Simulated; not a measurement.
CaO under load (space group I4/mmm), r2SCAN, rigid bands. Condition of this run: biaxial stress in (001) of -4.4 GPa (compression positive) (the target of the relaxation). Band gap 4.09 eV, N_c = 1.40e19 cm⁻³ and N_v = 6.14e19 cm⁻³ at 300 K, conductivity masses along x (a = (0.00, 2.43, 2.36) Å; b = (2.43, 0.00, 2.36) Å; c = (2.43, 2.43, 0.00) Å) of 0.454 mₑ (electrons) and 2.78 mₑ (holes). Take k_BT = 0.02585 eV.

### Question
Find the intrinsic carrier density and the intrinsic Fermi level.

### Answer
n_i = √(N_c N_v) exp(−E_g/2k_BT) = 2.93e19 × exp(−79.10) = 1.3e-15 cm⁻³. The level lies (k_BT/2) ln(N_v/N_c) = 19 meV from mid-gap (positive towards the conduction band). Each 0.1 eV added to the gap lowers n_i by a factor of 6.9.

### Question
A film of it is 5 nm thick, with its normal along the direction named. Estimate the confinement energies in an infinite well.

### Answer
ħ²π²/(2m t²) = 0.376 eV·nm²/(m/mₑ × t²) gives 33.1 meV for electrons and 5.41 meV for holes, so the gap would widen to about 4.13 eV. Finite barriers and nonparabolic bands lower this, and with several valleys or bands the heaviest mass along the normal sets the lowest level, not this average.

### Question
What thermal injection velocity √(2k_BT/πm) limits a ballistic channel along the direction named?

### Answer
7.98e6 cm/s for electrons and 3.23e6 cm/s for holes, a ratio of √(m_h/m_e) = 2.47, for dilute carriers.

Rigid bands with the computed gap; masses take one relaxation time for all states. Spin-orbit coupling is left out; where it splits the top of the valence band, N_v and the p-type Seebeck coefficient come out somewhat high without it. Geometry: cell and atoms relaxed with PBEsol.
